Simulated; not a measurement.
Levels about the gap of amorphous In9Ga9Zn9O37Ag2 (66 atoms in a cell of 857 Å³, 5.93 g/cm³; zone centre alone, so wide bands show as single levels with stretches between that a denser mesh fills), at the geometry that PBE relaxed, where it gives 0.1 GPa on a denser mesh. The participation number counts the atoms over which a state spreads; weights are charges in smoothed Voronoi cells. The levels come from a single point, so bond lengths are those of that geometry. Method of the levels: r2SCAN, scalar-relativistic without spin-orbit coupling. Sampling: the zone centre alone; Fermi-Dirac width 0.02 eV; no spin polarisation. The gap of 0.77 eV is far wider than the smearing, but it is a value of this cell and of the zone centre alone.

It comes from a melt-quench run on a machine-learned potential (CHGNet), relaxed afterwards by DFT. O atoms were pushed apart under 1.9 Å during the dynamics, to hinder bonds among them. The hot cell started wider than the set density and was brought back towards it in steps. It is the lowest in DFT energy of 2 quenches. It is a model cell: composition and starting density were chosen by hand, and all elements were melted together. No dispersion term was used. Its density started from a set value of 6.03 and ended at 5.93 g/cm³. The simulated quench (nominally 210 K/ps over its main leg) is rapid and tends to freeze in more defects than a deposited or slowly cooled glass has. Values belong to this one cell and scatter from quench to quench. Volume and shape were free in the relaxation.

```json
[
 {"E - E(highest filled), eV": "-0.65", "filling": "filled", "participation number": "20.5", "largest on": "O, 4 neighbours", "weight O": "0.78", "weight Ag": "0.06", "weight In": "0.02", "weight Zn": "0.13"},
 {"E - E(highest filled), eV": "-0.52", "filling": "filled", "participation number": "18.6", "largest on": "O, 3 neighbours", "weight O": "0.78", "weight Ag": "0.05", "weight In": "0.02", "weight Zn": "0.12"},
 {"E - E(highest filled), eV": "-0.42", "filling": "filled", "participation number": "23.1", "largest on": "O, 3 neighbours", "weight O": "0.78", "weight Ag": "0.08", "weight In": "0.02", "weight Zn": "0.10"},
 {"E - E(highest filled), eV": "-0.37", "filling": "filled", "participation number": "16.7", "largest on": "O, 4 neighbours", "weight O": "0.70", "weight Ag": "0.19", "weight In": "0.02", "weight Zn": "0.08"},
 {"E - E(highest filled), eV": "-0.28", "filling": "filled", "participation number": "12.8", "largest on": "O, 3 neighbours", "weight O": "0.82", "weight Ag": "0.07", "weight In": "0.02", "weight Zn": "0.07"},
 {"E - E(highest filled), eV": "-0.13", "filling": "filled", "participation number": "6.0", "largest on": "Ag, 5 neighbours", "weight O": "0.59", "weight Ag": "0.34", "weight In": "0.01", "weight Zn": "0.05"},
 {"E - E(highest filled), eV": "0.00", "filling": "filled", "participation number": "6.7", "largest on": "Ag, 5 neighbours", "weight O": "0.54", "weight Ag": "0.40", "weight In": "0.01", "weight Zn": "0.04"},
 {"E - E(highest filled), eV": "0.77", "filling": "empty", "participation number": "56.6", "largest on": "Ag, 5 neighbours", "weight O": "0.48", "weight Ag": "0.07", "weight In": "0.20", "weight Zn": "0.14"},
 {"E - E(highest filled), eV": "3.49", "filling": "empty", "participation number": "22.4", "largest on": "Ag, 5 neighbours", "weight O": "0.51", "weight Ag": "0.23", "weight In": "0.13", "weight Zn": "0.05"},
 {"E - E(highest filled), eV": "3.60", "filling": "empty", "participation number": "18.9", "largest on": "In, 6 neighbours", "weight O": "0.56", "weight Ag": "0.02", "weight In": "0.31", "weight Zn": "0.06"},
 {"E - E(highest filled), eV": "3.72", "filling": "empty", "participation number": "24.6", "largest on": "In, 4 neighbours", "weight O": "0.56", "weight Ag": "0.08", "weight In": "0.24", "weight Zn": "0.07"},
 {"E - E(highest filled), eV": "3.96", "filling": "empty", "participation number": "37.4", "largest on": "In, 5 neighbours", "weight O": "0.56", "weight Ag": "0.02", "weight In": "0.22", "weight Zn": "0.13"},
 {"E - E(highest filled), eV": "4.08", "filling": "empty", "participation number": "39.8", "largest on": "Ga, 4 neighbours", "weight O": "0.57", "weight Ag": "0.02", "weight In": "0.18", "weight Zn": "0.10"},
 {"E - E(highest filled), eV": "4.12", "filling": "empty", "participation number": "35.7", "largest on": "In, 6 neighbours", "weight O": "0.57", "weight Ag": "0.02", "weight In": "0.25", "weight Zn": "0.09"}
]
```

Most localised among these is the filled level at -0.13 eV, shared between O and Ag and largest on a Ag atom, which has 5 neighbours (O 2.42 Å, O 2.48 Å, O 2.49 Å, O 2.51 Å, Ag 2.70 Å).
